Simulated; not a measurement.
ZrS2 under a change: uniaxial strain ε_xx = −0.50 %

Consider ZrS2 in the CdI2 type structure (space group P-3m1, No. 164; a = 3.635 Å, c = 5.720 Å; layered, stacked along the Cartesian z axis). Axes: x lies along a and z along c of the hexagonal cell.

Modification: the cell is compressed by 0.50 % along x with no lateral relaxation; the atoms relax in the strained cell.

The values are results of PBE-D3(BJ), scalar-relativistic without spin-orbit coupling, not measurements. k-mesh 10×10×6 (Γ-centred); smearing 0.05 eV (Fermi–Dirac).

The volume per atom falls by 0.109 Å³, from 21.81 Å³ to 21.71 Å³ and the space group changes from P-3m1 (No. 164) to C2/m (No. 12). The shortest interatomic distance decreases by 0.0033 Å, from 2.557 Å to 2.553 Å and the energy stays essentially unchanged. The pressure (mean of the normal stresses, compression positive) goes from zero to 0.29 GPa and the band gap shrinks by 0.03 eV, from 0.66 eV to 0.63 eV. The gap character amounts to indirect, Γ → M₂ and the smallest direct gap stays essentially unchanged (1.41 eV against 1.40 eV). The valence-band top at Γ (three highest levels, from the VBM) goes from 0.00, -0.24, -0.24 eV to 0.00, -0.22, -0.24 eV and the stress (xx, yy, zz, yz, xz, xy; compression positive) amounts to (0.70, 0.12, 0.04, -0.04, 0.00, 0.00) GPa.

Final structure:

```yaml
crystal:
  lattice:
    - [3.61665, 0.00000, 0.00000]
    - [-1.80833, 3.14785, 0.00000]
    - [0.00000, 0.00000, 5.71960]
  atoms:
    - { symbol: Zr, position: [0.00000, 0.00000, 0.00000] }
    - { symbol: S, position: [0.33301, 0.66601, 0.25605] }
    - { symbol: S, position: [0.66699, 0.33399, 0.74395] }
```

Stability against distortions was not tested. k-point labels follow each cell's own Brillouin zone.
